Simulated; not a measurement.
Take BP in the zinc blende structure (space group F-43m, No. 216) as the base.

```xyz
2
Lattice="0.0000 2.2742 2.2742 2.2742 0.0000 2.2742 2.2742 2.2742 0.0000" Properties=species:S:1:pos:R:3 pbc="T T T"
B      0.0000     0.0000     0.0000
P      1.1371     1.1371     1.1371
```

Cartesian axes are those of the cell as printed.

The values are results of PBE/PAW, scalar-relativistic without spin-orbit coupling, not measurements.

Strains are applied to the cell and any free atomic positions relax; under biaxial strain the out-of-plane vector relaxes too.

One change was made to it. Results:

```json
[
 {"quantity": "pressure (mean of the normal stresses, compression positive)", "base": "0.01 GPa", "after": "6.94 GPa"},
 {"quantity": "energy relative to the base (free energy F)", "base": "0 meV/atom", "after": "+18 meV/atom"},
 {"quantity": "shortest interatomic distance", "base": "1.969 Å", "after": "1.944 Å"}
]
```

Name the change that was made.
A. biaxial strain −2.50 %, plane normal [001], relaxed out of plane
B. biaxial strain −1.50 %, plane normal [001], relaxed out of plane
C. biaxial strain +1.50 %, plane normal [001], relaxed out of plane
D. biaxial strain +1.00 %, plane normal [001], relaxed out of plane

A, biaxial strain −2.50 %, plane normal [001], relaxed out of plane. For comparison, the energy relative to the base in the other runs: biaxial strain +1.50 %, plane normal [001], relaxed out of plane gives +6.1 meV/atom; biaxial strain −1.50 %, plane normal [001], relaxed out of plane gives +6.5 meV/atom; biaxial strain +1.00 %, plane normal [001], relaxed out of plane gives +2.7 meV/atom.

Stability against distortions was not tested.
